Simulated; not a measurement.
# Worked sum: energy of the reaction between neutral defects in SiC (3C, zinc blende, F-43m)

We look at the energy of the reaction between neutral defects in SiC (3C, zinc blende, F-43m). Reaction: cell B + 2 Si (diamond) → cell A + 2 C (graphite). A negative value means that the right-hand side lies lower.

A: a supercell of 64 sites of SiC (3C, zinc blende, F-43m) with two times B on a C site (4 Si at 1.93 Å); the closest two of these centres are 7.5 Å apart; spin state with PBE: run without spin.

B: a supercell of 64 sites of SiC (3C, zinc blende, F-43m) with two times B on a Si site (4 C at 1.75 Å); the closest two of these centres are 7.5 Å apart; spin state with PBE: run without spin.

Method: PAW, neutral cells at 0 K with nuclei at rest, on structures from PBE+D3(BJ). The program runs with its PAW set soft_1. Other levels take these structures. The lattices are those relaxed with PBE+D3(BJ), so at other levels the solids can be strained. Larger cells are relaxed from a start prepared with the learned potential CHGNet, on a coarser mesh till forces fall under 0.03 eV/Å, which some starts already meet.

Total energies of the cells in eV, at zero smearing width. They compare only within one column; the weights balance every element.

| cell | atoms | weight | r2SCAN+D4 |
|---|---|---|---|
| A: SiC:2 B_C | 64 | +1 | -28335.24595 |
| B: SiC:2 B_Si | 64 | −1 | -27559.82895 |
| C (graphite) | 4 | +1/2 | -1006.95900 |
| Si (diamond) | 2 | −1 | -1278.36985 |

r2SCAN+D4: (-28335.24595) − (-27559.82895) + 1/2 × (-1006.95900) − (-1278.36985) = -0.527 eV.

What follows from the r2SCAN+D4 value: Per mole of the reaction as written, -0.527 eV × 96.485 = -50.8 kJ.
